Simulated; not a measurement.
Consider a periodic stack without vacuum, fcc Al (1 1 1) on wurtzite GaN (0 0 1) (film strained to the substrate, faces as cut): substrate slab Ga18N18, film Al16, surface cells [[-1, 1], [-1, -2]] and [[0, -2], [2, 0]], film strained by -2.5 and -2.5 %, faces N/Ga and Al/Al as cut (like faces can put a slab off its formula). Its relaxed structure:

```xyz
52
Lattice="5.5745 0.0001 0.0249 -2.7871 4.8270 -0.0954 -0.1201 -2.7169 26.1779" Properties=species:S:1:pos:R:3 pbc="T T T"
Ga    -0.7617     1.4034     1.7981
Ga     2.0243    -0.2019     2.0123
Ga     2.0244     3.0155     1.9559
Ga     1.0643     1.4517     4.5464
Ga     3.8799    -0.1407     4.5867
Ga    -1.6943     3.0443     4.5070
N     -0.7718     1.4392     3.8246
N      2.0154    -0.1681     3.9624
N      2.0153     3.0501     3.9063
N      1.1499     1.3963     1.2589
N      3.8628    -0.2613     1.2976
N     -1.7163     3.0468     1.2170
Ga    -0.7875     1.4988     7.1729
Ga     1.9997    -0.1103     7.1955
Ga     1.9998     3.1075     7.1367
Ga     1.0623     1.5493     9.7900
Ga     3.8461    -0.0676     9.8299
Ga    -1.7335     3.1572     9.7494
N     -0.7969     1.5349     9.1408
N      1.9903    -0.0741     9.1698
N      1.9904     3.1437     9.1079
N      1.0664     1.4868     6.5179
N      3.8640    -0.1151     6.5582
N     -1.7095     3.0902     6.4781
Ga    -0.8120     1.5943    12.3905
Ga     1.9753    -0.0153    12.4372
Ga     1.9756     3.2041    12.4097
Ga     1.0211     1.6283    15.0830
Ga     3.8141     0.0551    15.1213
Ga    -1.7325     3.2469    15.0426
N     -0.8205     1.6315    14.3521
N      1.9671     0.0214    14.4022
N      1.9665     3.2422    14.4151
N      1.0541     1.5883    11.7623
N      3.8389    -0.0329    11.8021
N     -1.7454     3.1931    11.7213
Al     3.3733     0.9107    17.6624
Al     0.6256     0.9917    17.6582
Al     4.7666    -1.4426    17.8395
Al     1.9369    -1.4433    17.7058
Al     0.5965    -0.6107    20.1150
Al     3.3479    -0.5810    20.1224
Al    -0.8246     1.8013    19.9130
Al     1.9512     1.7826    20.0732
Al     3.3144    -2.2252    22.4038
Al     0.6152    -2.1732    22.4074
Al     1.9457     0.2527    22.9006
Al    -0.8687     0.2780    22.3712
Al    -2.0312     0.7225    25.4933
Al     0.6934     1.4275    25.4935
Al    -0.8604    -1.3744    24.4599
Al     1.5142    -1.3890    25.5455
```

The relaxation began from a structure prepared with a machine-learned potential, and the result is one local minimum, with the in-plane cell held and forces under 0.04 eV/Å; the film can end far from its bulk form.

Method: PBE (plane waves to 420 eV, PAW). No spin–orbit coupling; the runs are not spin-polarised; PBE gaps are too small against experiment. Its k-point mesh 6×6×1, Fermi–Dirac width 0.05 eV.

Problem. Read the geometry of the two interfaces off the relaxed structure above, and predict the slope of the mean potential energy in the substrate.

Solution. 
- interface area: 26.9 Å²
- period: 26.13 Å
- gaps between the outermost planes at the two interfaces: 2.56 and 1.89 Å
- Al–N contacts across the interfaces within 1.22 times the sum of covalent radii: 3, mean 1.95 Å
- Al–Ga contacts across the interfaces within 1.22 times the sum of covalent radii: 3, mean 2.71 Å
- estimate of the barrier: withheld, since the two interfaces are unlike
- slope of the mean potential energy in the substrate: +1.9 MV/cm × e
